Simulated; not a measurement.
Start of a relaxation of tetragonal indium (1 0 1) on zinc-blende BAs (1 1 1) (film strained to the substrate, faces as cut), prepared with a machine-learned potential:

```xyz
14
Lattice="3.4008 0.0000 -0.0871 1.7004 2.9452 0.0048 -1.4652 0.3940 25.5396" Properties=species:S:1:pos:R:3 pbc="T T T"
As     1.4048     2.3548     1.8743
As     1.5127     0.3025     4.6846
As     3.2859     1.2325     7.4735
As     1.6460     2.1852    10.3343
As     1.7052     0.1972    13.1426
B      3.0815     1.3914     1.1231
B      1.4942     2.2801     4.0058
B      1.5676     0.2619     6.7817
B      3.3289     1.2134     9.5671
B      1.6865     2.1715    12.4444
In     0.0733     3.1564    16.0561
In     2.4418     1.8912    18.7740
In     0.8264     0.8555    21.5614
In     1.1733     2.0736    24.3878
```

Calculation: PBE (plane waves to 420 eV, PAW). Scalar-relativistic, without spin–orbit coupling; the runs are not spin-polarised. Its k-point mesh 11×11×1, Fermi–Dirac width 0.05 eV.

Held fixed: cell quantities a, b, gamma; free forces relaxed under 0.04 eV/Å.

**Question.** What does it relax into, and how much energy is released?

**Answer.** The energy falls by 0.177 eV, and the end has space group P1.

```xyz
14
Lattice="3.4016 -0.0007 -0.0493 1.7009 2.9448 0.0298 -1.1849 0.4484 25.3969" Properties=species:S:1:pos:R:3 pbc="T T T"
As     1.5138     2.4428     1.9208
As     1.5536     0.4274     4.6738
As     3.2973     1.3560     7.4498
As     1.6389     2.2862    10.2731
As     1.6805     0.2711    13.0188
B      3.2053     1.4733     1.2347
B      1.5425     2.4038     4.0207
B      1.5839     0.3883     6.7594
B      3.3277     1.3176     9.5329
B      1.6694     2.2474    12.3598
In     0.0245     3.1767    15.8932
In     1.9914     2.0324    18.7488
In     1.9101     0.0905    21.6156
In     1.9747     1.9715    24.2735
```
